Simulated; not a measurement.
NaCl(110) slab, cut from rock-salt NaCl: Na24Cl24, 6 atomic planes, area 96 Å², cell height 22.3 Å with vacuum; both faces free, started from the bulk cut, in-plane cell fixed at 1.024 times the relaxed lattice. All values below come from PBE (plane waves, PAW). Mean temperature 565 K, 7.9 ps sampled after 3.5 ps of Langevin dynamics; k-points: 2x2x1 mesh shifted by half a step in the plane; no spin polarisation or spin-orbit coupling. So thin a slab has no true bulk in its middle, and the cell admits only reconstructions that fit it.

A denser in-plane k-mesh moves the forces of one frame by 0.00 eV/Å rms. Bonds are counted up to Cl-Na 3.52 Å; heights count from the centre of mass.

```
plane (from the bottom)   atoms  start height (Å)  mean height (Å)  spread of site heights (Å)  rms motion, normal (Å)  rms motion, in plane (Å)  in-plane shift from the start (Å)  coordination
-----------------------  ------  ----------------  ---------------  --------------------------  ----------------------  ------------------------  ---------------------------------  ------------
1                        Cl4Na4             -5.16            -5.09                        0.13                    0.23                      0.27                               0.03           3.8
2                        Cl4Na4             -3.09            -3.19                        0.07                    0.24                      0.21                               0.03           5.8
3                        Cl4Na4             -1.03            -1.01                        0.05                    0.20                      0.21                               0.02           5.8
4                        Cl4Na4              1.03             1.01                        0.04                    0.21                      0.22                               0.03           5.8
5                        Cl4Na4              3.09              [?]                         [?]                     [?]                       [?]                                [?]           [?]
6                        Cl4Na4              5.16              [?]                         [?]                     [?]                       [?]                                [?]           [?]
```

Q: Fill in the missing entries.

A: 
- 6, mean height (Å): 5.08
- 6, spread of site heights (Å): 0.11
- 6, rms motion, normal (Å): 0.27
- 6, rms motion, in plane (Å): 0.32
- 6, in-plane shift from the start (Å): 0.08
- 6, coordination: 3.8
- 5, mean height (Å): 3.19
- 5, spread of site heights (Å): 0.06
- 5, rms motion, normal (Å): 0.26
- 5, rms motion, in plane (Å): 0.22
- 5, in-plane shift from the start (Å): 0.03
- 5, coordination: 5.8
